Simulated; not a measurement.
Start of a relaxation of a bare Ir wire along [111], 13 atoms a period:

```xyz
13
Lattice="16.0000 0.0000 0.0000 0.0000 16.5000 0.0000 0.0000 0.0000 6.7030" Properties=species:S:1:pos:R:3 pbc="T T T"
Ir     5.6301     6.8818     6.7030
Ir     5.6301     9.6182     6.7030
Ir     6.4201     8.2500     2.2344
Ir     7.2100     6.8818     4.4687
Ir     7.2100     9.6182     4.4687
Ir     8.0000     5.5135     6.7030
Ir     8.0000     8.2500     0.0000
Ir     8.0000    10.9865     0.0000
Ir     8.7900     6.8818     2.2344
Ir     8.7900     9.6182     2.2344
Ir     9.5799     8.2500     4.4687
Ir    10.3699     6.8818     0.0000
Ir    10.3699     9.6182     0.0000
```

Calculation: PBE (plane waves to 420 eV, PAW). Mesh 1×1×10. No spin polarisation, so a magnetic state wasn't tested. It repeats along c; a and b span vacuum. An idealised model, cut from the bulk lattice. Values not marked SOC lack spin–orbit coupling. Fermi–Dirac width 0.05 eV. Atoms and the period are free.

Question: What does it relax into, and how much energy is released?

Answer: The free energy falls by 3.124 eV a period.

```xyz
13
Lattice="16.0000 0.0000 0.0000 0.0000 16.5000 0.0000 0.0000 0.0000 6.3920" Properties=species:S:1:pos:R:3 pbc="T T T"
Ir     5.7762     6.9661     6.3920
Ir     5.7762     9.5339     6.3920
Ir     6.4818     8.2500     2.1721
Ir     7.2409     6.9352     4.2200
Ir     7.2409     9.5648     4.2200
Ir     8.0000     5.6822     6.3920
Ir     8.0000     8.2500     0.0000
Ir     8.0000    10.8178     0.0000
Ir     8.7591     6.9352     2.1721
Ir     8.7591     9.5648     2.1721
Ir     9.5182     8.2500     4.2200
Ir    10.2238     6.9661     0.0000
Ir    10.2238     9.5339     0.0000
```
